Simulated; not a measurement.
Surface energy of the (100) surface of rock-salt ZrC in its 1x1 cell (cut with top plane C + Zr, bottom plane C + Zr), outermost plane spacing 2.35 Å in the ideal cut, worked from total energies, which count from the potentials' own zero.

Computed with PBE (plane waves to 420 eV, PAW).

Model: 12-atom slab, C6Zr6, 11.8 Å thick at the start, 11x11x1 mesh, Fermi-Dirac 0.1 eV, dipole correction, all atoms relaxed; start symmetry kept, larger cells not searched; no spin, no spin-orbit, no U.

```tsv
quantity	value
slab, C6Zr6	-26616.7744 eV
bulk cell, CZr, on the slab's in-plane mesh	-4436.4948 eV
area of one face	11.087 Å²
```

### Question
What surface energy follows, as the mean over the slab's two faces?

### Answer
the slab holds N = 6 bulk cells, so E(slab) − N·E(bulk) = 2.195 eV. Divided by 2A = 22.17 Å² this is 99.0 meV/Å², and with 1 eV/Å² = 16.02 J/m², γ = 1.59 J/m².
